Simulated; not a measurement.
## How far PBE and PBEsol part for SiC, Si → Re

Consider SiC (space group P6_3mc, No. 186; a = 3.095 Å, c = 15.186 Å).

(Cell as relaxed with PBE.)

Levels (PAW, earlier PAW set): PBE (420 eV, no spin-orbit coupling); PBEsol (420 eV, no SOC).

Each level relaxes its own structure.

| base | PBE | PBEsol |
|---|---|---|
| volume per atom | 10.50 Å³ | 10.34 Å³ |
| lattice parameter a | 3.095 Å | 3.079 Å |

One thing is altered: full substitution Si → Re, then cell and atoms are relaxed.

```json
[
 {"quantity": "c/a ratio", "PBE": "3.825", "PBEsol": "?"},
 {"quantity": "shortest interatomic distance", "PBE": "2.013 Å", "PBEsol": "?"}
]
```

Question: Given the PBE results, estimate those of PBEsol.

Answer: 
- c/a ratio, PBEsol: 3.775
- shortest interatomic distance, PBEsol: 2.002 Å

PBE's c/a ratio lies 0.050 above PBEsol's; PBE's shortest interatomic distance lies 0.011 Å above PBEsol's (0.5 %). Neither level is exact; PBEsol is the comparison here, not a measurement.

No phonon test of stability was made. As relaxed here, ReC is a hypothetical phase, not in the database extracts checked. All final runs are without spin polarisation. ReC changed shape or symmetry markedly on relaxing and may have left the parent's structure type.
